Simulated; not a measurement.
An input (PBEsol, PAW, 420 eV (scalar-relativistic without spin-orbit coupling)):

Input:
```yaml
crystal:
  lattice:
    - [2.6392765789, 0, 0]
    - [-1.3196382895, 2.2856805649, 0]
    - [0, 0, 4.1730944619]
  atoms:
    - { symbol: Ru, position: [0.6666666667, 0.3333333333, 0.75] }
    - { symbol: Ru, position: [0.3333333333, 0.6666666667, 0.25] }
basis: { ecutwfc: 420, ecutrho_ratio: 4, xc_grid: 2, fft_grid_basis: typed }
kpoints: { mp_grid: { grid: [20, 20, 11] } }
hamiltonian:
  xc: pbesol
  dispersion: none
  pseudopotentials: { kind: paw }
scf: { occupations: { method: fermi_dirac, width: 0.05 } }
relax: { f_tol: 0.01, max_steps: 60, cell: { stress_tol: 0.02, p_target: 30 } }
output: { forces: true, stress: true }
checkpoint: { write: state.ck, write_every: 1000 }
```

Which symmetry and how many k-points will the program report, and about how many plane waves at Γ?

Space group P63/mmc (ITA 194) with 24 operations, k-points 264 of 4400, and 511 plane waves at Γ.

Load acts through the strain it causes; cell and atoms are relaxed under it. Whether these cells are dynamically stable was not tested. Competing high-pressure phases were not computed. The final runs are not spin-polarised. The cell was made from Ru in the hcp (Mg type) structure (space group P6_3/mmc, No. 194) by this change: pressure 30 GPa.
